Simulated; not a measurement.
Band edges of rutile SnO$_{2}$ (P4_2/mnm) under hydrostatic pressure

Cell and atoms are relaxed with PBEsol to each stress (compression positive); bands and masses by r2SCAN, rigid bands (plane waves, PAW, scalar-relativistic).

```xyz
6
Lattice="4.7691 0.0000 0.0000 0.0000 4.7691 0.0000 0.0000 0.0000 3.2120" Properties=species:S:1:pos:R:3 pbc="T T T"
Sn     0.0000     0.0000     0.0000
Sn     2.3846     2.3846     1.6060
O      1.4607     1.4607     0.0000
O      3.3085     3.3085     0.0000
O      3.8452     0.9239     1.6060
O      0.9239     3.8452     1.6060
```

```json
[
 {"stress (GPa)": "-6.00", "ln(V/V₀) (%)": "3.55", "gap (eV)": "1.322", "mean mₑ*": "0.20"},
 {"stress (GPa)": "-4.00", "ln(V/V₀) (%)": "2.28", "gap (eV)": "1.447", "mean mₑ*": "0.21"},
 {"stress (GPa)": "-2.00", "ln(V/V₀) (%)": "1.10", "gap (eV)": "1.566", "mean mₑ*": "0.21"},
 {"stress (GPa)": "0", "ln(V/V₀) (%)": "0", "gap (eV)": "1.681", "mean mₑ*": "0.22"},
 {"stress (GPa)": "2.00", "ln(V/V₀) (%)": "-1.04", "gap (eV)": "1.794", "mean mₑ*": "0.22"},
 {"stress (GPa)": "4.00", "ln(V/V₀) (%)": "-2.03", "gap (eV)": "1.903", "mean mₑ*": "0.23"},
 {"stress (GPa)": "8.00", "ln(V/V₀) (%)": "-3.86", "gap (eV)": "2.112", "mean mₑ*": "0.24"},
 {"stress (GPa)": "12.00", "ln(V/V₀) (%)": "-5.54", "gap (eV)": "2.312", "mean mₑ*": "0.24"}
]
```

 Masses are conductivity masses at 300 K in electron masses, harmonic means over x, y and z.

**Question.** Estimate the bulk modulus from the two loads next to zero.

**Answer.** B ≈ −Δp/Δln V = 4.00 GPa/2.14 % = 187 GPa (PBEsol), a mean over this interval.

**Question.** How fast does the gap move on either side of zero load?

**Answer.** Under tension, (1.566 − 1.681) eV over -2.00 GPa = 57 meV/GPa, or about -10 eV per unit ln V; under compression, (1.794 − 1.681) eV over 2.00 GPa = 56 meV/GPa, or about -11 eV per unit ln V. The two slopes part by 1 meV/GPa; gaps are resolved to about 0.01 eV, which allows 10 meV/GPa, so these rows don't tell them apart.

Masses are those of dilute carriers in rigid bands with one relaxation time, without polarons. Third decimals of gaps are kept for the arithmetic. Spin-orbit coupling is left out; the top of the valence band is a non-degenerate oxygen 2p state, which it doesn't split, so it should matter little for the gap. Every relaxation keeps the rutile phase (space group P4_2/mnm under this load), so a transition, a distortion that breaks the symmetry or fracture can't show.
